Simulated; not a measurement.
Results of PBEsol (plane waves, PAW) for RbAlF₄ (P4/mmm, No. 123, 6 atoms in the cell; start mp-5479).

Numerical settings: plane-wave cutoff 500 eV, 12×12×6 k mesh (along the axes of the cell as run), Fermi–Dirac smearing 0.05 eV, scalar-relativistic PAW data made under PBE.

Cell (relaxed at this level):

```xyz
6
Lattice="3.6702 0.0000 0.0000 0.0000 3.6702 0.0000 0.0000 0.0000 6.2773" Properties=species:S:1:pos:R:3 pbc="T T T"
Rb     0.0000     0.0000     0.0000
Al     1.8351     1.8351     3.1387
F      1.8351     1.8351     4.9097
F      1.8351     1.8351     1.3676
F      1.8351     0.0000     3.1387
F      0.0000     1.8351     3.1387
```

Task: What does this level give for the band gap?

Result: 
- band gap: 6.97 eV (on the SCF k mesh)

Note: the relaxation could not lower the start's symmetry, so the cell can be a saddle point above a distorted one.

Spin–orbit coupling is not included.

Computed values are for the static lattice.

A start named mp-… is a Materials Project structure, which need not be a measured phase.

The program is an electronic-structure code.
